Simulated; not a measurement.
# How well does each level of theory give the equilibrium lattice constant a of α-quartz-type GeO2 (metastable phase)?

Reference value: 4.987 Å (measured, temperature not stated, not corrected to a static lattice; as tabulated in Saito and Ono (2011), arXiv:1008.4998).

| level (code) | value (Å) |
|---|---|
| LDA | 4.890 |
| PBE | [?] |
| rVV10 | 4.983 |
| r²SCAN | 4.988 |
| HSE06 | 5.063 |

### Question
Some entries are withheld; supply them.

### Answer

- PBE, value (Å): 5.092

Differences against the reference: LDA -1.95 %, PBE +2.11 %, rVV10 -0.08 %, r²SCAN +0.02 %, HSE06 +1.52 %.

The reference's temperature isn't stated, so close values are not ranked against it. Off by more than 1.25 % (a bound picked here): LDA (-1.95 %), PBE (+2.11 %), HSE06 (+1.52 %).

The reference has no zero-point or thermal correction, while the calculations are for a static lattice, so the differences are not the levels' errors alone. A static lattice is as a rule a little smaller than the measured one.  Cutoffs and k meshes differ between the levels. The program's density-functional and Hartree–Fock values are scalar-relativistic unless marked +SOC, with PAW data made under PBE.

Differences are worked out from the printed values.
